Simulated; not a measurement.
Band offset of InP/InP0.75As0.25 (001) on InP by the potential line-up, from a (001) superlattice of 6 double layers of InP and 6 of InP0.75As0.25 (both in the zinc blende type), in-plane lattice that of InP; the cell holds In48P42As6 (the alloy is one fixed pattern in a 16-atom cell, repeated, and so ordered). Offsets are the edge of InP0.75As0.25 less that of InP.

Methods: PBE (plane waves to 420 eV, PAW); HSE06 (plane waves to 420 eV, PAW). Geometries and values that name no level are of the first. Spin–orbit coupling is left out; PBE gaps are too small against experiment. Its k-point mesh 4×4×1, Fermi–Dirac width 0.01 eV. HSE06 ran on meshes of its own (5×5×4, 2×2×3); its edges and gaps are taken over the mesh and over extra points off it, mostly where PBE has its edges.

```
quantity (eV)                                          InP  InP0.75As0.25
---------------------------------------------------  -----  -------------
valence edge over the bulk's mean potential (HSE06)  2.807          2.569
conduction edge over the same (HSE06)                3.991          3.473
```

In the superlattice the mean electrostatic potential energy in InP0.75As0.25 lies +0.398 eV against that in InP (PBE).

Problem. Work out the offsets and the type of alignment.

Solution. Valence: 2.569 − (2.807) + (+0.398) = +0.16 eV. Conduction: 3.473 − (3.991) + (+0.398) = -0.12 eV. The junction is type I (straddling).
